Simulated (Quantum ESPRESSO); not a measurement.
Input and output of a self-consistent single point for ReTc (P3m1, 2 atoms in the cell) (Quantum ESPRESSO).

Level of theory: PBEsol, GBRV 1.5 ultrasoft (PBESOL) pseudopotentials (plane waves; Quantum ESPRESSO).

```
CELL_PARAMETERS angstrom
      2.74105     0.00000     0.00000
     -1.37053     2.37382     0.00000
      0.00000     0.00000     4.42695
ATOMIC_POSITIONS crystal
  Tc 0.66667 0.33333 0.01129
  Re 0.00000 0.00000 0.50000
```

Reference input (self-consistent single point, DFT, PBEsol, plane waves, GBRV 1.5 ultrasoft (PBESOL) pseudopotentials): ecutwfc = 40 Ry; ecutrho = 320 Ry; occupations = smearing; smearing = fd; degauss = 0.0073499 Ry; potentials = {Tc: tc_pbesol_v1.uspp.F.UPF, Re: re_pbesol_v1.2.uspp.F.UPF}; K_POINTS = automatic 8 8 5 0 0 0; conv_thr = 1e-10 Ry; mixing_beta = 0.4. This run's input differs from it in these lines:

```diff
@@ -16,5 +16,3 @@
  ecutrho = 320,
- occupations = 'smearing',
- smearing = 'fd',
- degauss = 0.0073499,
+ occupations = 'tetrahedra_opt',
 /
@@ -31,3 +29,3 @@
 K_POINTS {automatic}
-8 8 5  0 0 0
+13 13 7  0 0 0
```

Log, with long lists cut:

```
     Self-consistent Calculation

     iteration #  1     ecut=    40.00 Ry     beta= 0.40

---- Real-time Memory Report at c_bands before calling an iterative solver
           218 MiB given to the printing process from OS
            58 MiB allocation reported by mallinfo(arena+hblkhd)
------------------

     negative rho (up, down):  2.782E-01 0.000E+00

     total energy              =    -364.47703401 Ry
     estimated scf accuracy    <       1.00460756 Ry

     iteration #  2     ecut=    40.00 Ry     beta= 0.40

---- Real-time Memory Report at c_bands before calling an iterative solver
   [... lines left out ...]
           260 MiB given to the printing process from OS
            68 MiB allocation reported by mallinfo(arena+hblkhd)
------------------

     negative rho (up, down):  2.775E-01 0.000E+00

     total energy              =    -364.56048343 Ry
     estimated scf accuracy    <          6.2E-10 Ry

     iteration # 12     ecut=    40.00 Ry     beta= 0.40

---- Real-time Memory Report at c_bands before calling an iterative solver
           260 MiB given to the printing process from OS
            68 MiB allocation reported by mallinfo(arena+hblkhd)
------------------

     negative rho (up, down):  2.775E-01 0.000E+00
     End of self-consistent calculation

     the Fermi energy is    23.5671 ev

!    total energy              =    -364.56048343 Ry
     estimated scf accuracy    <          4.2E-11 Ry

     convergence has been achieved in  12 iterations

     negative rho (up, down):  2.775E-01 0.000E+00

     Forces acting on atoms (cartesian axes, Ry/au):

     atom    1 type  1   force =     0.00000000   -0.00000000   -0.00428589
     atom    2 type  2   force =     0.00000000    0.00000000    0.00428589

     Total force =     0.006061     Total SCF correction =     0.000016

     negative rho (up, down):  2.775E-01 0.000E+00
          total   stress  (Ry/bohr**3)                   (kbar)     P=      -30.40
  -0.00018220   0.00000000   0.00000000          -26.80        0.00        0.00
   0.00000000  -0.00018220  -0.00000000            0.00      -26.80       -0.00
   0.00000000   0.00000000  -0.00025548            0.00        0.00      -37.58

   JOB DONE.
```

The run converged in 12 iterations. Against the reference run the free energy rises by 18.3 meV/atom, the pressure moves little (-3.01 to -3.04 GPa) and the largest force goes from 0.217 to 0.110 eV/Å. Part of the energy rise is no mesh effect: the reference's free energy holds the entropy term of Fermi–Dirac smearing, which the tetrahedron run lacks. Quantum ESPRESSO warns that forces and stresses with tetrahedra are not recommended, and mesh and occupations changed together, so the change in force can't be put down to either alone, nor the new force taken as converged.

The starting cell comes from a database of computed structures (which also holds hypothetical and non-ambient phases and stackings), without a prior relaxation at this level. Its lattice was rescaled by up to half a per cent. One atom was moved a little off its site on purpose. Spin polarisation is off. With a pressure of about -3 GPa the cell is away from its equilibrium volume at this level.

Cost on one core of a shared machine: roughly 50 s.
